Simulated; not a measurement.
# H interstitial (bulk 2H MoS2 host)

Method: PBE-D3(BJ), PAW (plane waves to 420 eV). A supercell of 54 sites (3×3×1 repeats of a cell of 6 atoms) was used; the energies come from a 3×3×2 Γ-centred sampling of its zone. Site at the start: void with 6S nearest. Energies of charged states are corrected for periodic images (point charge plus alignment at distant sites). Dielectric constants: PBE linear response of the host. Host gap at this level: 0.77 eV. A cell of this size leaves errors of a few tenths of an eV. The semilocal functional narrows the gap, so deep levels can fall outside it. Spin–orbit coupling is left out. Each state is the lowest found from its start.

Formation energies E_f are given with the Fermi level at the valence-band maximum. Chemical conditions: S-rich (Δμ(H) = -0.12 eV, bounded by H2S molecule; only phases computed here count, gases as isolated molecules at 0 K). Reference phases: H: H2 molecule in a box.

The name describes the start; the neighbours show where the atoms ended.

Charges with a result: +1, 0, −1. Others weren't obtained, and one of them could lie lower, also by skipping a charge.

```csv
charge,moment (μB),point group,largest move off a lattice site (Å),neighbours of the last H atom of the defect at the end (Å),image correction with alignment (eV),"E_f, S-rich (eV)"
+1,not spin-polarised,C3v,0.12,"S 1.38, S 2.46, S 2.46, S 2.48, Mo 3.23",0.11,1.01
0†,fractional,–,0.06,"S 1.44, S 2.14, S 2.46, S 2.71, S 2.94, S 3.08, Mo 3.14",0.00,1.66
−1†,not spin-polarised,–,0.22,"S 1.48, S 2.39, S 2.39, S 2.47, S 2.47",0.02,–
```

† Not settled in this cell, so no level is given: charge 0: fractional moment, a level filled in part, carriers not clearly localised; charge −1: carriers not clearly localised.

Point groups are those of the whole cell at tolerances of 0.03 and 0.1 Å ("near" where only the looser one holds); none is given for unsettled states.

Starting moments that weren't kept: charge 0 began with 1 μB and ended with 0.1.

Flagged in the runs: a doubtful potential alignment, a host whose relaxation on this sampling wasn't shown to rest, a strain field that reaches the edge of the cell.
